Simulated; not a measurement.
System: Rb vacancy in RbBr (Fm-3m) (charge state -1). The step: a nearby Rb atom hops onto the vacant site; the atom moves 4.74 Å along (0.00, -0.48, -0.48) of the unit cell; the moving atom starts with neighbours 2 Br at 3.44, 2 Br at 3.52, 2 Br at 3.58 Å and ends with 2 Br at 3.44, 2 Br at 3.52, 2 Br at 3.58 Å. DFT values are from the program (plane-wave PAW, 420 eV unless said) in a cell of 64 host sites, spin-restricted, static, with no finite-size correction. The charge state is imposed; whether it is stable for some Fermi level was not computed. Forms of the defect that were not tried may lie lower. For the PBE band: the saddle point's order was not checked, and it lies on a symmetry element of the cell, where a band can be held.

| Level | Forward barrier (eV) | Cost of the band or of the saddle's single point |
|---|---|---|
| CHGNet universal potential (has no charge state), its own band | 0.54 | - |
| PBE, the Γ point alone, band relaxed | 0.58 | about 12 core-minutes (a rough figure) |
| PBE, a 2×2×2 k-point mesh shifted by half a step, same geometries | 0.60 | about 4 core-minutes (a rough figure) |

The program is an electronic-structure code.
